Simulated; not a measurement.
```xyz
18
Lattice="4.3949 0.0000 0.0000 -2.1974 3.8061 0.0000 0.0000 0.0000 31.2582" Properties=species:S:1:pos:R:3 pbc="T T T"
Ga     0.0000     0.0000    -0.0804
Sb     0.0000     0.0000     2.6212
Ga     0.0000     2.5374     3.5026
Sb     0.0000     2.5374     6.1951
Ga     2.1974     1.2687     7.0893
Sb     2.1974     1.2687     9.7805
Ga     0.0000     0.0000    10.6771
Sb     0.0000     0.0000    13.3527
In     0.0000     2.5374    14.5049
P      0.0000     2.5374    17.0715
In     2.1974     1.2687    17.8593
P      2.1974     1.2687    20.4416
In     0.0000     0.0000    21.2271
P      0.0000     0.0000    23.8096
In     0.0000     2.5374    24.5921
P      0.0000     2.5374    27.1754
In     2.1974     1.2687    27.9555
P      2.1974     1.2687    30.5518
```

Method: PBE (plane waves to 420 eV, PAW). Scalar-relativistic, without spin–orbit coupling; with elements this heavy it can move edges by tenths of an eV. Its k-point mesh 9×9×1, Fermi–Dirac width 0.01 eV.

Question: This cell holds two materials in layers. Name them, and give its gap.

Answer: A (111) superlattice of 4 double layers of GaSb and 5 of InP (both in the zinc blende type), in-plane lattice that of GaSb; the cell holds Ga4Sb4In5P5.
- strain of bulk InP held on this lattice, in plane and along the normal = +4.28 %, then -2.21 %
- PBE gap of the superlattice over the mesh and listed points off it = under 0.05 eV
- slope of the mean potential energy in GaSb = -0.5 MV/cm × e
- slope of the mean potential energy in InP = +1.3 MV/cm × e
